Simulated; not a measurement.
Checking a run of the unnamed code on a (110) slab of CdO (cut from a parent of space group no. 225; 24 atoms in the cell). The aim is a self-consistent single point with DFT, PBE, plane waves, PAW files.

Cell that was meant: a = 4.8013 Å, b = 6.7901 Å, c = 24.3474 Å, α = 90.00°, β = 90.00°, γ = 90.00°.

Part of the input:

Unnamed-code input:
```yaml
    - { symbol: O, position: [0.500000, 0.125000, 0.671423] }
    - { symbol: O, position: [0.500000, 0.625000, 0.671423] }
    - { symbol: O, position: [0.000000, 0.375000, 0.602853] }
basis:
  ecutwfc: 105.0
kpoints:
  mp_grid: { grid: [5, 4, 1] }
hamiltonian:
  xc: pbe
  pseudopotentials: { paw: { folder: ./paw }, kind: paw }
scf:
  occupations: { method: fermi_dirac, width: 0.1 }
output:
  forces: true
  eigenvalues: true
```

Output, abridged:

```
   [... lines left out ...]
Bands: 188, of which v1, the nominal top of the filled ones, is band 156 counted from 1 (155 counted from 0)
Symmetry: 16 space group operations
Space group: Pmmn (ITA 59), of the structure as read, at distance tolerance 9.3e-5 Å
k-points: 9 of 20
Initial density: superposition of atomic densities (neutral atoms: chi_scale 0, normalization atom)
Initial wavefunctions: pseudopotential atomic-orbital guess
Eigensolver: davidson
Functional: x = pbe(κ = 0.804, μ = 0.2195149727645171), c = pbe(β = 0.06672455060314922)
SCF iter   1: F=—  HF=-103701.054626 eV  |F-HF|=—  |Δ(HF+E_count)|=         —  Δρ=6.49e-1  dr2=2.99e3  ethr=3.10e-3  ⟨swp⟩=6.1  Hψ=6295  notcnv=0  defer=19
all-band conjugate gradients solve this SCF's bands
preconditioner: auto → LDOS
SCF iter   2: F=—  HF=-102379.858679 eV  |F-HF|=—  |Δ(HF+E_count)|=    1.32e3  Δρ=1.61e-1  dr2=3.93e2  ethr=3.10e-3  ⟨swp⟩=4.6  Hψ=7114  notcnv=0  defer=34
   [... lines left out ...]
SCF iter  13: F=—  HF=-102277.757525 eV  |F-HF|=—  |Δ(HF+E_count)|=   1.06e-5  Δρ=5.10e-5  dr2=2.28e-5  ethr=3.69e-9  ⟨swp⟩=2.4  Hψ=2561  notcnv=0  defer=150
SCF iter  14: F=—  HF=-102277.757523 eV  |F-HF|=—  |Δ(HF+E_count)|=   1.77e-6  Δρ=2.08e-5  dr2=3.16e-6  ethr=3.69e-9  ⟨swp⟩=2.1  Hψ=1922  notcnv=0  defer=150
SCF iter  15: F=-102277.757523 eV  HF=-102277.757523 eV  |F-HF|=1.25e-9  |Δ(HF+E_count)|=   2.62e-7  Δρ=1.16e-6  dr2=8.06e-9  ethr=3.21e-11  ⟨swp⟩=22.3  Hψ=12478  notcnv=0
SCF 1 converged in 15 iterations: F = -102277.757523 eV  dr2 = 8.06e-9
Free energy (F): -102277.757523 eV
Internal energy: -102277.545850 eV  (E = F + TS)
E sigma→0 (E₀):  -102277.651686 eV
Entropy (-TS):   -0.211672 eV (-8.820 meV/atom)
Fermi energy:    -0.539676 eV
--- Forces (eV/Å), atoms counted from 1 ---
  atom   1  Cd     0.00000000     0.00000000    -0.04388775
  atom   2  Cd    -0.00000000     0.00000000    -0.44433224
  atom   3  Cd    -0.00000000     0.00000000    -0.44433224
  atom   4  Cd     0.00000000     0.00000000    -0.04388775
  atom   5  Cd     0.00000000     0.00000000    -0.45361158
  atom   6  Cd    -0.00000000     0.00000000     0.45361158
  atom   7  Cd    -0.00000000     0.00000000     0.45361158
   [... lines left out ...]
  atom  24  O      0.00000000    -0.00000000    -0.61811542
--- Stress (GPa, compression-positive) ---
       -6.404425      -0.000000       0.000000
       -0.000000      -9.410550      -0.000000
        0.000000      -0.000000     -14.601429
  P = ⅓ Tr σ = -10.1388 GPa (-101.388 kbar)
  The stress holds the Pulay correction. Without it, at fixed plane waves, as pw.x and ABINIT print it: P = -1531.3678 GPa
```

Question: Is this run sound? If not, what is wrong?

Answer: The run is not sound. The fault is a basis or grid far too coarse for these potentials. Far below the cutoff that the potentials were made for, the basis cannot represent the orbitals near the nuclei, and energies, forces and above all the stress go wrong. To fix it, restore the cutoff that the potentials need and check convergence. The run converged in 15 iterations without an error; against the sound input the free energy goes up by 149 eV/atom and the largest force goes from 0.825 to 2.004 eV/Å.

The sound input it was made from differs as follows (other fixes are possible):
```diff
-basis:
-  ecutwfc: 105.0
-  occupations: { method: fermi_dirac, width: 0.1 }
+  occupations: { method: fermi_dirac, width: 0.0073 Ry }
```

With that input, the run converged in 10 iterations: free energy E − TS (on the zero of these files) -105853.1489 eV; Fermi level (on the code's own zero) 2.05 eV; pressure averaged over the cell with its vacuum -2.03 GPa; largest force (vector length) 0.825 eV/Å (DFT, PBE, plane waves, PAW files).

On the sound input: the starting cell comes from a database of computed structures (which also holds hypothetical and non-ambient phases and stackings), without a prior relaxation at this level. The slab is cut from that crystal, and its faces are unrelaxed. Its lattice was rescaled in the plane by a random factor within 2.5 % of one. Spin polarisation is off, though cut faces can carry moments; the slab shows no gap.
